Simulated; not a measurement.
Structures of equal composition on the (0001) surface of 4H silicon carbide (Si plane on top): 2x2 Si adatom at H3; 2x2 Si adatom at T1; 2x2 Si adatom at T4. The slabs share one bottom face, and each structure is named by its start. These are constructed structures in small cells; real faces may alloy, dewet or reconstruct in larger ones, and not all known structures of the face are among them. Slabs of about 10 Å with all that they carry, Fermi-Dirac smearing of 0.025 eV. Bottom of the slabs: H caps. Relaxed from the named starts with such symmetry as they have, on meshes of like density; energies extrapolated to zero smearing; no spin-orbit coupling, no U. Spin-polarised runs, if any, are marked in brackets, and their order is one that fits the cell; the others ran without spin. Where a second, spin-polarised start was run, the lower counts.

Host crystal: 4H silicon carbide, with a band gap (PBE, scalar-relativistic without spin-orbit coupling).

Method: HSE06, at the PBE geometry (plane waves to 420 eV, PAW).

### Question
Put the candidates in order of energy per 1x1 cell, lowest first, for HSE06, at the PBE geometry.

### Answer
2x2 Si adatom at H3 (0.000 eV, gap 1.44 eV on the mesh), 2x2 Si adatom at T4 (0.025 eV, gap 1.21 eV on the mesh), 2x2 Si adatom at T1 (0.740 eV, gap 0.56 eV on the mesh)
